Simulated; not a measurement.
A structure of (Ga,In)2O3 alloy cell Ga3In5O12 (beta-gallia start) off equilibrium:

```xyz
40
Lattice="0.0055 -6.6014 0.0006 12.7322 -0.0103 -2.9958 -0.0125 -0.0005 6.2659" Properties=species:S:1:pos:R:3 pbc="T T T"
In     1.0226    -0.0689     4.7690
In     1.1090    -3.2593     4.6853
Ga     7.6224    -1.6390     3.2576
In     7.5942    -4.9108     3.2205
Ga    11.4339    -0.0439    -1.4758
In    11.4314    -3.2867    -1.4650
In     5.3212    -1.6824     0.0366
In     5.3110    -4.9363     0.0706
Ga     8.4418    -0.0271    -0.0625
Ga     8.4339    -3.3201    -0.0766
In     2.0267    -1.6460     1.5391
In     1.9825    -4.9627     1.5554
In     4.4186    -0.0113     3.2987
Ga     4.4740    -3.2650     3.2441
Ga    10.5183    -1.6842     1.8411
In    10.5982    -5.0092     1.7192
O      2.2394     0.0048     0.1658
O      2.0746    -3.3104     0.2121
O      8.4245    -1.6762    -1.2660
O      8.5787    -4.9463    -1.2208
O     10.6098    -0.1205     3.0924
O     10.4306    -3.2567     3.0089
O      4.2382    -1.7815     4.5442
O      4.3930    -4.8065     4.4962
O      2.2021    -0.0065     3.0217
O      2.2801    -3.3020     2.9927
O      8.5754    -1.5560     1.6021
O      8.4985    -5.0151     1.3499
O     10.4276    -0.0908     0.1518
O     10.3451    -3.1933     0.3162
O      4.2628    -1.7565     1.8484
O      4.2670    -4.8436     1.8682
O      6.5170    -0.0066     0.1048
O      6.5692    -3.3079     0.2032
O     12.5745    -1.5403    -1.4522
O     12.5068    -5.0856    -1.4426
O      6.5512    -0.1080     3.2629
O      6.4708    -3.1459     3.2239
O     -0.2536    -1.6873     4.5800
O     -0.0457    -4.9469     4.5896
```

Computed with PBE (plane waves to 420 eV, PAW). Spin–orbit coupling is left out. Its k-point mesh 4×2×4, Fermi–Dirac width 0.01 eV.

Q: What forces act on the atoms (eV/Å, in the order given), and what is the pressure?

A: 
```csv
atom,Fx,Fy,Fz
In1,-0.211,0.104,-0.091
In2,-0.178,-0.110,0.062
Ga3,-0.227,0.002,-0.007
In4,-0.175,0.028,-0.046
Ga5,0.239,-0.018,0.057
In6,0.111,0.033,0.084
In7,0.272,-0.083,0.024
In8,0.240,0.082,-0.019
Ga9,0.007,0.065,0.149
Ga10,0.006,-0.095,0.018
In11,-0.032,-0.035,0.037
In12,-0.032,0.022,0.044
In13,0.016,-0.012,-0.026
Ga14,-0.044,-0.016,0.097
Ga15,0.106,-0.090,-0.128
In16,0.141,0.065,-0.040
O17,0.107,-0.021,0.061
O18,0.012,0.030,0.078
O19,0.052,0.030,-0.016
O20,0.042,0.013,-0.071
O21,-0.127,0.038,-0.059
O22,-0.090,0.013,-0.046
O23,-0.048,0.005,0.006
O24,-0.016,-0.007,0.005
O25,0.075,-0.017,0.029
O26,0.053,0.015,-0.025
O27,0.141,-0.053,-0.005
O28,0.119,0.022,0.086
O29,-0.158,0.045,-0.001
O30,-0.065,-0.057,-0.003
O31,-0.134,0.131,-0.116
O32,-0.062,-0.105,-0.081
O33,-0.383,-0.007,0.006
O34,-0.200,0.009,-0.014
O35,0.077,-0.094,0.028
O36,-0.047,0.077,0.010
O37,-0.060,0.105,-0.042
O38,0.043,-0.113,-0.012
O39,0.342,-0.009,0.022
O40,0.091,0.013,-0.057
```

Pressure: -0.32 GPa.
